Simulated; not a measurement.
Start from BaAg₂GeS₄ (space group I-42m, No. 121; a = 6.846 Å, c = 8.279 Å). Axes: x, y, z lie along a, b, c of the conventional cell.

Level of theory: PBE (PAW; 420 eV plane waves; no spin-orbit coupling).

For the base:

The hole mass is 0.84 mₑ along k, 0.49 mₑ across (at M). The gap character is indirect, M → Γ.

Now apply this change: tensile biaxial strain of 2.25 % in the plane normal to [001], as in epitaxy on a mismatched substrate; the out-of-plane cell vector and the atoms relax.

Q: What happens to the hole mass?

A: The hole mass changes from 0.84 mₑ along k, 0.49 mₑ across (at M) to 1.0 mₑ along k, 0.42 mₑ across (at M).

Q: What happens to the gap character?

A: The gap character remains indirect, M → Γ.

Masses are band curvatures over ±0.01 Å⁻¹ around the edge. Along k means along the line from Γ to the band edge. Whether these cells are dynamically stable was not tested.
